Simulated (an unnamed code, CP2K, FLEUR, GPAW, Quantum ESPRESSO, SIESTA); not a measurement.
# One structure in several programs: Cd (P-1, 2 atoms in the cell)

Self-consistent single point, at a second geometry (atoms moved at random). First geometry:

```yaml
crystal:
  lattice:
    - [1.50192, -2.60140, 0.00000]
    - [1.50192, 2.60140, 0.00000]
    - [0.00000, 0.00000, 5.66496]
  atoms:
    - { symbol: Cd, position: [0.33333, 0.66667, 0.25000] }
    - { symbol: Cd, position: [0.66667, 0.33333, 0.75000] }
```

Second geometry:
```yaml
crystal:
  lattice:
    - [1.50192, -2.60140, 0.00000]
    - [1.50192, 2.60140, 0.00000]
    - [0.00000, 0.00000, 5.66496]
  atoms:
    - { symbol: Cd, position: [0.34496, 0.66758, 0.26013] }
    - { symbol: Cd, position: [0.65504, 0.33242, 0.73987] }
```

Shared settings, as the unnamed code writes them: kpoints.mp_grid.grid = 13 13 6; scf.occupations.method = gaussian; scf.occupations.width = 0.1 eV. Potentials and cutoffs stand in the table.

```tsv
code	model	ΔF from the first geometry (meV/atom)	pressure (GPa)	largest force (eV/Å)	cutoff
Quantum ESPRESSO	PBE, SSSP 1.1.2 precision (PBE) pseudopotentials	6.0	0.84	0.201	55 Ry
unnamed code	PBE, default PAW files	5.9	1.51	0.199	default
SIESTA	GGA PBE, numerical atomic orbitals DZP, PseudoDojo PBE standard norm-conserving potentials (rewritten from UPF to PSML)	3.1	-6.21	0.102	grid 350 Ry
CP2K	PBE, GPW, DZVP-MOLOPT-SR-GTH basis, GTH-PBE potentials (GTH_POTENTIALS)	6.7	2.48	0.228	grid 500 Ry
FLEUR	PBE, all-electron FLAPW (FLEUR), scalar-relativistic valence	–	–	0.199	Kmax 3.8 1/bohr
GPAW	PBE, GPAW PAW datasets PBE (gpaw-data 1.0.1)	5.7	1.05	0.192	600 eV
```

A dash marks a value that a program does not give, or that is left out as unsure.

The spread over the programs that give each value: ΔF from the first geometry within 3.6 meV/atom; pressure within 8.69 GPa; largest force within 0.126 eV/Å.

SIESTA and CP2K use small atom-centred bases, whose incompleteness enters pressures, forces and empty levels differently from a plane-wave cutoff. FLEUR treats all electrons, but the usual bases taken here (sphere radii, linearisation, local orbitals, empty states) were not tested for convergence, so the values are no reference for the others. The unnamed code's pressure is given at a fixed set of plane waves, as the other plane-wave codes print theirs; with its correction for the finite basis it is 1.57 GPa. In the pressure, SIESTA (by 7.26) and CP2K (by 1.42) lie more than 1 GPa from the median of the plane-wave programs. In the force vectors, SIESTA (by 0.103) lies more than 0.08 eV/Å from the median of the plane-wave programs.

The starting cell has typed, rounded lattice constants, without a prior relaxation at this level. Its lattice was rescaled by a random factor within 2.5 % of one. For this run, on top of that: atoms moved at random.

Left out of this page: Elk (not drawn, or without a comparable value).

Keys are those of the unnamed code.
